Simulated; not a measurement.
## A self-consistent single point of BaN2 (C2/c, 6 atoms in the cell) with the unnamed code

Method of the run: PBEsol, PAW files made with PBE (plane waves; the unnamed code).

This input was run:

Unnamed-code input:
```yaml
crystal:
  lattice:
    - [3.608534, -2.240067, 0.000000]
    - [3.608534, 2.240067, 0.000000]
    - [-1.917957, 0.000000, 7.103333]
  atoms:
    - { symbol: Ba, position: [0.204070, 0.795930, 0.750000] }
    - { symbol: Ba, position: [0.795930, 0.204070, 0.250000] }
    - { symbol: N, position: [0.443930, 0.150010, 0.545200] }
    - { symbol: N, position: [0.556070, 0.849990, 0.454800] }
    - { symbol: N, position: [0.849990, 0.556070, 0.954800] }
    - { symbol: N, position: [0.150010, 0.443930, 0.045200] }
basis:
  ecutwfc: 420.0
kpoints:
  mp_grid: { grid: [6, 6, 4] }
hamiltonian:
  xc: pbesol
  pseudopotentials: { paw: { folder: ./paw }, kind: paw }
scf:
  occupations: { method: fermi_dirac, width: 0.1 }
output:
  forces: true
  eigenvalues: true
  stress: true
```

The program printed (abridged):

```
Pseudopotentials: kind: paw
Pseudopotential: Ba, paw, valence charge 10
Pseudopotential: N, paw, valence charge 5
Crystal: 6 atoms, lattice volume = 114.838 Å³
Basis set: ecut = 420 eV, 2253 PW (Γ), exchange–correlation on 60×60×100 points (8 copies of the dense FFT grid, shifted against one another)
Bands: 26, of which v1, the nominal top of the filled ones, is band 20 counted from 1 (19 counted from 0)
Symmetry: 4 space group operations
Space group: C2/c (ITA 15), of the structure as read, at distance tolerance 4.9e-5 Å
k-points: 47 of 144
PAW frozen core: Ba, regenerated for the run's functional, and the local potential with it
PAW frozen core: N, regenerated for the run's functional, and the local potential with it
Initial density: superposition of atomic densities (chi_scale 0.1, normalization cell, long waves kept (reshape's long-wave potential 0.00 eV rms))
Initial wavefunctions: pseudopotential atomic-orbital guess
Eigensolver: davidson
Functional: x = pbesol(κ = 0.804, μ = 0.12345679012345678), c = pbesol(β = 0.046)
SCF iter   1: F=—  HF=-13245.417991 eV  |F-HF|=—  |Δ(HF+E_count)|=         —  Δρ=6.81e-2  dr2=7.26e0  ethr=3.10e-3  ⟨swp⟩=8.0  Hψ=7148  notcnv=0
all-band conjugate gradients solve this SCF's bands
preconditioner: auto → Kerker (q_TF=auto, 2.289 Å⁻¹)
SCF iter   2: F=—  HF=-13243.866250 eV  |F-HF|=—  |Δ(HF+E_count)|=    1.55e0  Δρ=2.92e-2  dr2=1.59e0  ethr=3.10e-3  ⟨swp⟩=3.2  Hψ=2606  notcnv=0
SCF iter   3: F=—  HF=-13243.392285 eV  |F-HF|=—  |Δ(HF+E_count)|=   4.74e-1  Δρ=8.22e-3  dr2=1.40e-1  ethr=3.10e-3  ⟨swp⟩=3.2  Hψ=2133  notcnv=0
SCF iter   4: F=—  HF=-13243.358201 eV  |F-HF|=—  |Δ(HF+E_count)|=   3.41e-2  Δρ=2.32e-3  dr2=6.94e-3  ethr=3.50e-4  ⟨swp⟩=2.2  Hψ=2622  notcnv=0
SCF iter   5: F=—  HF=-13243.360345 eV  |F-HF|=—  |Δ(HF+E_count)|=   2.14e-3  Δρ=4.90e-4  dr2=4.18e-4  ethr=1.74e-5  ⟨swp⟩=2.4  Hψ=2199  notcnv=0
SCF iter   6: F=—  HF=-13243.360523 eV  |F-HF|=—  |Δ(HF+E_count)|=   1.78e-4  Δρ=1.17e-4  dr2=1.79e-5  ethr=1.05e-6  ⟨swp⟩=3.0  Hψ=2010  notcnv=0
SCF iter   7: F=—  HF=-13243.360544 eV  |F-HF|=—  |Δ(HF+E_count)|=   2.06e-5  Δρ=2.41e-5  dr2=7.00e-7  ethr=4.48e-8  ⟨swp⟩=2.0  Hψ=1626  notcnv=0
SCF iter   8: F=-13243.360544 eV  HF=-13243.360544 eV  |F-HF|=1.98e-8  |Δ(HF+E_count)|=   5.21e-7  Δρ=4.83e-6  dr2=2.87e-8  ethr=2.50e-10  ⟨swp⟩=8.3  Hψ=6829  notcnv=0
SCF 1 converged in 8 iterations: F = -13243.360544 eV  dr2 = 2.87e-8
SCF converged after 8 iterations
Free energy (F): -13243.360544 eV
Harris-Foulkes:  -13243.360544 eV  (|F-HF|=1.98e-8)
Internal energy: -13243.248892 eV  (E = F + TS)
E sigma→0 (E₀):  -13243.304718 eV
Entropy (-TS):   -0.111653 eV (-18.609 meV/atom)
Fermi energy:    8.930018 eV
--- Per-component energies (eV) ---
  E_band       = -118.512113
  E_kinetic    = 820.635663
  E_local      = -1535.856086  (includes V_loc(G=0)·N_el)
  E_nonlocal   = 333.337632
  E_hartree    = 488.975989
  E_xc         = -623.161691
  E_vxc        = -548.873842  (∫ρ·V_xc dr)
  E_paw        = -10712.237503  (= ΣΔE_a)
  E_vpaw       = -165.711039  (= ΣTr[D̂ρ^β])
  E_aug_tail   = 0.003398  (compensation charges beyond the density's cutoff)
  E_ewald      = -2015.361563
  E_core_change = 0.415270  (= ΣΔE_core)
  E_smearing   = -0.111653  (= −TS)
  E_closure    = -0.000000  (closes the sum)
  Σ components = -13243.360544   (vs F -13243.360544, Δ=0.00e0)
--- Forces (eV/Å), atoms counted from 1 ---
  atom   1  Ba    -0.00000000    -0.24679414     0.00000000
  atom   2  Ba     0.00000000     0.24679414    -0.00000000
  atom   3  N     -0.24952323    -0.42390730    -0.28200429
  atom   4  N      0.24952323     0.42390730     0.28200429
  atom   5  N      0.24952323    -0.42390730     0.28200429
  atom   6  N     -0.24952323     0.42390730    -0.28200429
  max |Σ_I F_I| component: 5.55e-17 eV/Å
--- Stress (GPa, compression-positive) ---
       -4.134477       0.000000      -0.647139
        0.000000      -5.719668       0.000000
       -0.647139       0.000000      -4.427237
  P = ⅓ Tr σ = -4.7605 GPa (-47.605 kbar)
  The stress holds the Pulay correction. Without it, at fixed plane waves, as pw.x and ABINIT print it: P = -4.9662 GPa
--- Band table (eV; the first three rows and the last of 47) ---
  k-point 0: bands = ["-18.9497", "-18.8345", "-12.9131", "-12.7608", "-4.4144", "-4.0355", "-4.0307", "-4.0225", "-3.9555", "-3.9062", "-1.1698", "-1.1414", "1.9645", "2.2040", "2.2837", "2.3648", "2.7773", "3.0333", "8.2230", "8.2317", "8.5114", [...]
  k-point 1: bands = ["-18.9332", "-18.8518", "-12.8902", "-12.7825", "-4.3597", "-4.0939", "-4.0297", "-4.0295", "-3.9483", "-3.9097", "-1.1606", "-1.1411", "1.9917", "2.0271", "2.1701", "2.5817", "2.7927", "3.0836", "8.3017", "8.3345", "8.5000", [...]
  k-point 2: bands = ["-18.8929", "-18.8929", "-12.8358", "-12.8358", "-4.2260", "-4.2260", "-4.0380", "-4.0380", "-3.9245", "-3.9245", "-1.1461", "-1.1461", "1.9346", "1.9346", "2.3621", "2.3621", "3.0366", "3.0366", "8.4357", "8.4357", "8.6347", [...]
  k-point 46: bands = ["-18.8098", "-18.8098", "-12.8695", "-12.8695", "-4.5537", "-4.5537", "-4.3486", "-4.3486", "-4.3362", "-4.3362", "-0.9572", "-0.9572", "2.1898", "2.1898", "2.4337", "2.4337", "3.2643", "3.2643", "7.7297", "7.7297", "9.7600", [...]
```

The run converged in 8 iterations.

The starting cell comes from a database of computed structures (which also holds hypothetical and non-ambient phases and stackings), without a prior relaxation at this level. Its lattice was rescaled by a random factor within 2.5 % of one. With a pressure of about -5 GPa the cell is away from its equilibrium volume at this level. The unnamed code's pressure includes its estimate of the finite-basis (Pulay) stress. The run gives no clean gap (levels at the Fermi energy touch, overlap or are partly filled at this smearing), which alone does not show that the compound is a metal.
